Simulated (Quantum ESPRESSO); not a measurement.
**Quantum ESPRESSO run on Hf (P-3m1, 2 atoms in the cell): self-consistent single point**

Method: PBE, PseudoDojo standard norm-conserving (PBE) pseudopotentials (plane waves; Quantum ESPRESSO).

Input:

```fortran
&control
  calculation = 'scf'
  prefix = 'pwscf'
  outdir = './out'
  pseudo_dir = './'
  verbosity = 'high'
  tprnfor = .true.
  tstress = .true.
/
&system
  ibrav = 0
  nat = 2
  ntyp = 1
  ecutwfc = 60
  occupations = 'smearing'
  smearing = 'fermi-dirac'
  degauss = 0.0073499
/
&electrons
  conv_thr = 1.0d-10
/
ATOMIC_SPECIES
Hf   178.4900  Hf.upf
CELL_PARAMETERS angstrom
   1.602974959    -2.776434072     0.000000000
   1.602974959     2.776434072     0.000000000
   0.000000000     0.000000000     5.075250000
ATOMIC_POSITIONS angstrom
Hf    1.602974959    0.925478024    1.318813863
Hf    1.602974959   -0.925478024    3.806437500
K_POINTS automatic
8 8 5  0 0 0
```

The program printed (abridged):

```
     Message from routine setup:
     using ibrav=0 with symmetry is DISCOURAGED, use correct ibrav instead
     G-vector sticks info
     --------------------
     sticks:   dense  smooth     PW     G-vecs:    dense   smooth      PW
     Sum         595     595    187                19025    19025    3091

     bravais-lattice index     =            0
     lattice parameter (alat)  =       6.0584  a.u.
     unit-cell volume          =     304.8584 (a.u.)^3
     number of atoms/cell      =            2
     number of atomic types    =            1
     number of electrons       =        24.00
     number of Kohn-Sham states=           16
     kinetic-energy cutoff     =      60.0000  Ry
     charge density cutoff     =     240.0000  Ry
     scf convergence threshold =      1.0E-10
     mixing beta               =       0.7000
     number of iterations used =            8  plain     mixing
     Exchange-correlation= PBE
                           (   1   4   3   4   0   0   0)

     crystal axes: (cart. coord. in units of alat)
               a(1) = (   0.500000  -0.866025   0.000000 )
               a(2) = (   0.500000   0.866025   0.000000 )
               a(3) = (   0.000000   0.000000   1.583072 )

     reciprocal axes: (cart. coord. in units 2 pi/alat)
               b(1) = (  1.000000 -0.577350  0.000000 )
               b(2) = (  1.000000  0.577350 -0.000000 )
               b(3) = ( -0.000000  0.000000  0.631683 )

     ./Hf.upf
     Pseudo is Norm-conserving + core correction, Zval = 12.0
     Using radial grid of 1656 points,  8 beta functions with:

     atomic species   valence    mass     pseudopotential
     Hf               12.00   178.49000     Hf( 1.00)

      6 Sym. Ops. (no inversion) found

   Cartesian axes

     site n.     atom                  positions (alat units)
         1        Hf     tau(   1) = (   0.5000000   0.2886751   0.4113645  )
         2        Hf     tau(   2) = (   0.5000000  -0.2886751   1.1873041  )

   Crystallographic axes

     site n.     atom                  positions (cryst. coord.)
         1        Hf     tau(   1) = (  0.3333333  0.6666667  0.2598520  )
         2        Hf     tau(   2) = (  0.6666667  0.3333333  0.7500000  )

     number of k points=    40  Fermi-Dirac smearing, width (Ry)=  0.0073
                       cart. coord. in units 2pi/alat
        k(    1) = (   0.0000000   0.0000000   0.0000000), wk =   0.0062500
        k(    2) = (   0.0000000   0.0000000   0.1263366), wk =   0.0125000
        k(    3) = (   0.0000000   0.0000000   0.2526733), wk =   0.0125000
   [... 37 lines left out ...]

     Dense  grid:    19025 G-vectors     FFT dimensions: (  30,  30,  48)

     Initial potential from superposition of free atoms

     starting charge      23.9963, renormalised to      24.0000

     Self-consistent Calculation

     iteration #  1     ecut=    60.00 Ry     beta= 0.70
     Davidson diagonalization with overlap

---- Real-time Memory Report at c_bands before calling an iterative solver
            76 MiB given to the printing process from OS
            41 MiB allocation reported by mallinfo(arena+hblkhd)
------------------
     ethr =  1.00E-02,  avg # of iterations =  2.5

     Threshold (ethr) on eigenvalues was too large:
     Diagonalizing with lowered threshold

     Davidson diagonalization with overlap

---- Real-time Memory Report at c_bands before calling an iterative solver
            78 MiB given to the printing process from OS
            42 MiB allocation reported by mallinfo(arena+hblkhd)
------------------
     ethr =  1.39E-04,  avg # of iterations =  3.8

     total energy              =    -225.65042372 Ry
     estimated scf accuracy    <       0.04316403 Ry

     iteration #  2     ecut=    60.00 Ry     beta= 0.70
     Davidson diagonalization with overlap

---- Real-time Memory Report at c_bands before calling an iterative solver
            82 MiB given to the printing process from OS
            48 MiB allocation reported by mallinfo(arena+hblkhd)
------------------
     ethr =  1.80E-04,  avg # of iterations =  2.0

     total energy              =    -225.65434634 Ry
     estimated scf accuracy    <       0.00545532 Ry

     iteration #  3     ecut=    60.00 Ry     beta= 0.70
     Davidson diagonalization with overlap

---- Real-time Memory Report at c_bands before calling an iterative solver
            82 MiB given to the printing process from OS
            49 MiB allocation reported by mallinfo(arena+hblkhd)
------------------
     ethr =  2.27E-05,  avg # of iterations =  2.3

     total energy              =    -225.65529752 Ry
     estimated scf accuracy    <       0.00749483 Ry

   [... 6 blocks of this kind left out ...]

     iteration # 10     ecut=    60.00 Ry     beta= 0.70
     Davidson diagonalization with overlap

---- Real-time Memory Report at c_bands before calling an iterative solver
            86 MiB given to the printing process from OS
            53 MiB allocation reported by mallinfo(arena+hblkhd)
------------------
     ethr =  9.30E-11,  avg # of iterations =  2.1

     total energy              =    -225.65665934 Ry
     estimated scf accuracy    <          9.8E-10 Ry

     iteration # 11     ecut=    60.00 Ry     beta= 0.70
     Davidson diagonalization with overlap

---- Real-time Memory Report at c_bands before calling an iterative solver
            86 MiB given to the printing process from OS
            53 MiB allocation reported by mallinfo(arena+hblkhd)
------------------
     ethr =  4.10E-12,  avg # of iterations =  4.0

     End of self-consistent calculation

          k = 0.0000 0.0000 0.0000 (  2417 PWs)   bands (ev):

   -47.4885 -47.4197 -16.5877 -15.8655 -15.8655 -15.7431 -15.7401 -15.7401
     7.1170  10.7821  15.0358  15.6455  15.6455  15.9524  16.4403  16.4403

     occupation numbers
     1.0000   1.0000   1.0000   1.0000   1.0000   1.0000   1.0000   1.0000
     1.0000   1.0000   0.0030   0.0000   0.0000   0.0000   0.0000   0.0000

          k = 0.0000 0.0000 0.1263 (  2394 PWs)   bands (ev):

   -47.4822 -47.4261 -16.5127 -15.8540 -15.8540 -15.8280 -15.7519 -15.7519
     7.4756  10.5592  14.6242  15.4892  15.4892  15.6479  16.1783  16.1783

     occupation numbers
     1.0000   1.0000   1.0000   1.0000   1.0000   1.0000   1.0000   1.0000
     1.0000   1.0000   0.1577   0.0000   0.0000   0.0000   0.0000   0.0000

   [... 38 blocks of this kind left out ...]

     the Fermi energy is    14.4567 ev

!    total energy              =    -225.65665934 Ry
     estimated scf accuracy    <          8.0E-11 Ry
     smearing contrib. (-TS)   =      -0.00369617 Ry
     internal energy E=F+TS    =    -225.65296316 Ry

     The total energy is F=E-TS. E is the sum of the following terms:
     one-electron contribution =     -41.56714745 Ry
     hartree contribution      =      28.55441730 Ry
     xc contribution           =     -56.99688767 Ry
     ewald contribution        =    -155.64334534 Ry

     convergence has been achieved in  11 iterations

     Forces acting on atoms (cartesian axes, Ry/au):

     atom    1 type  1   force =     0.00000000    0.00000000   -0.00674933
     atom    2 type  1   force =     0.00000000    0.00000000    0.00674933

     Total force =     0.009545     Total SCF correction =     0.000007

          total   stress  (Ry/bohr**3)                   (kbar)     P=       -0.60
  -0.00000488  -0.00000000   0.00000000           -0.72       -0.00        0.00
   0.00000000  -0.00000488   0.00000000            0.00       -0.72        0.00
   0.00000000   0.00000000  -0.00000247            0.00        0.00       -0.36

   JOB DONE.
```

The run converged in 11 iterations.

The starting cell has typed, rounded lattice constants, without a prior relaxation at this level. Its lattice was rescaled by up to half a per cent. One atom was moved a little off its site on purpose.
